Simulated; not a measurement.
A structure of (KTaO3)4/(KNbO3)4 cubic perovskite (001) superlattice on KTaO3 (KNbO3 held in this type, which need not be the stable form; untilted and non-polar, as the cell's symmetry holds it, where a distortion can lie lower) off equilibrium:

```xyz
40
Lattice="4.0246 0.0000 0.0000 0.0000 4.0246 0.0000 0.0000 0.0000 32.4005" Properties=species:S:1:pos:R:3 pbc="T T T"
K      0.0000     0.0000     0.0000
O      2.0123     2.0123     0.0000
Ta     2.0123     2.0123     2.0123
O      2.0123     0.0000     2.0123
O      0.0000     2.0123     2.0123
K      0.0000     0.0000     4.0246
O      2.0123     2.0123     4.0246
Ta     2.0123     2.0123     6.0369
O      2.0123     0.0000     6.0369
O      0.0000     2.0123     6.0369
K      0.0000     0.0000     8.0492
O      2.0123     2.0123     8.0492
Ta     2.0123     2.0123    10.0615
O      2.0123     0.0000    10.0615
O      0.0000     2.0123    10.0615
K      0.0000     0.0000    12.0738
O      2.0123     2.0123    12.0738
Ta     2.0123     2.0123    14.0861
O      2.0123     0.0000    14.0861
O      0.0000     2.0123    14.0861
K      0.0000     0.0000    16.0984
O      2.0123     2.0123    16.0984
Nb     2.0123     2.0123    18.1362
O      2.0123     0.0000    18.1362
O      0.0000     2.0123    18.1362
K      0.0000     0.0000    20.1739
O      2.0123     2.0123    20.1739
Nb     2.0123     2.0123    22.2117
O      2.0123     0.0000    22.2117
O      0.0000     2.0123    22.2117
K      0.0000     0.0000    24.2494
O      2.0123     2.0123    24.2494
Nb     2.0123     2.0123    26.2872
O      2.0123     0.0000    26.2872
O      0.0000     2.0123    26.2872
K      0.0000     0.0000    28.3250
O      2.0123     2.0123    28.3250
Nb     2.0123     2.0123    30.3627
O      2.0123     0.0000    30.3627
O      0.0000     2.0123    30.3627
```

These are PBE (plane waves to 420 eV, PAW) values and carry that method's errors. No spin–orbit coupling; the runs are not spin-polarised. Its k-point mesh 6×6×1, Fermi–Dirac width 0.01 eV.

### Question
What forces act on the atoms (eV/Å, in the order given), and what is the pressure?

### Answer
```json
[
 {"atom": "K1", "Fx": "0.000", "Fy": "0.000", "Fz": "-0.068"},
 {"atom": "O2", "Fx": "0.000", "Fy": "0.000", "Fz": "-0.325"},
 {"atom": "Ta3", "Fx": "0.000", "Fy": "0.000", "Fz": "-0.028"},
 {"atom": "O4", "Fx": "0.000", "Fy": "0.000", "Fz": "-0.001"},
 {"atom": "O5", "Fx": "0.000", "Fy": "0.000", "Fz": "-0.001"},
 {"atom": "K6", "Fx": "0.000", "Fy": "0.000", "Fz": "0.000"},
 {"atom": "O7", "Fx": "0.000", "Fy": "0.000", "Fz": "0.011"},
 {"atom": "Ta8", "Fx": "0.000", "Fy": "0.000", "Fz": "0.000"},
 {"atom": "O9", "Fx": "0.000", "Fy": "0.000", "Fz": "0.000"},
 {"atom": "O10", "Fx": "0.000", "Fy": "0.000", "Fz": "0.000"},
 {"atom": "K11", "Fx": "0.000", "Fy": "0.000", "Fz": "0.000"},
 {"atom": "O12", "Fx": "0.000", "Fy": "0.000", "Fz": "0.000"},
 {"atom": "Ta13", "Fx": "0.000", "Fy": "0.000", "Fz": "0.000"},
 {"atom": "O14", "Fx": "0.000", "Fy": "0.000", "Fz": "0.000"},
 {"atom": "O15", "Fx": "0.000", "Fy": "0.000", "Fz": "0.000"},
 {"atom": "K16", "Fx": "0.000", "Fy": "0.000", "Fz": "0.000"},
 {"atom": "O17", "Fx": "0.000", "Fy": "0.000", "Fz": "-0.011"},
 {"atom": "Ta18", "Fx": "0.000", "Fy": "0.000", "Fz": "0.028"},
 {"atom": "O19", "Fx": "0.000", "Fy": "0.000", "Fz": "0.001"},
 {"atom": "O20", "Fx": "0.000", "Fy": "0.000", "Fz": "0.001"},
 {"atom": "K21", "Fx": "0.000", "Fy": "0.000", "Fz": "0.068"},
 {"atom": "O22", "Fx": "0.000", "Fy": "0.000", "Fz": "0.325"},
 {"atom": "Nb23", "Fx": "0.000", "Fy": "0.000", "Fz": "0.024"},
 {"atom": "O24", "Fx": "0.000", "Fy": "0.000", "Fz": "0.003"},
 {"atom": "O25", "Fx": "0.000", "Fy": "0.000", "Fz": "0.003"},
 {"atom": "K26", "Fx": "0.000", "Fy": "0.000", "Fz": "0.000"},
 {"atom": "O27", "Fx": "0.000", "Fy": "0.000", "Fz": "-0.010"},
 {"atom": "Nb28", "Fx": "0.000", "Fy": "0.000", "Fz": "0.000"},
 {"atom": "O29", "Fx": "0.000", "Fy": "0.000", "Fz": "0.000"},
 {"atom": "O30", "Fx": "0.000", "Fy": "0.000", "Fz": "0.000"},
 {"atom": "K31", "Fx": "0.000", "Fy": "0.000", "Fz": "0.000"},
 {"atom": "O32", "Fx": "0.000", "Fy": "0.000", "Fz": "0.000"},
 {"atom": "Nb33", "Fx": "0.000", "Fy": "0.000", "Fz": "0.000"},
 {"atom": "O34", "Fx": "0.000", "Fy": "0.000", "Fz": "0.000"},
 {"atom": "O35", "Fx": "0.000", "Fy": "0.000", "Fz": "0.000"},
 {"atom": "K36", "Fx": "0.000", "Fy": "0.000", "Fz": "0.000"},
 {"atom": "O37", "Fx": "0.000", "Fy": "0.000", "Fz": "0.010"},
 {"atom": "Nb38", "Fx": "0.000", "Fy": "0.000", "Fz": "-0.024"},
 {"atom": "O39", "Fx": "0.000", "Fy": "0.000", "Fz": "-0.003"},
 {"atom": "O40", "Fx": "0.000", "Fy": "0.000", "Fz": "-0.003"}
]
```

Pressure: -0.96 GPa.
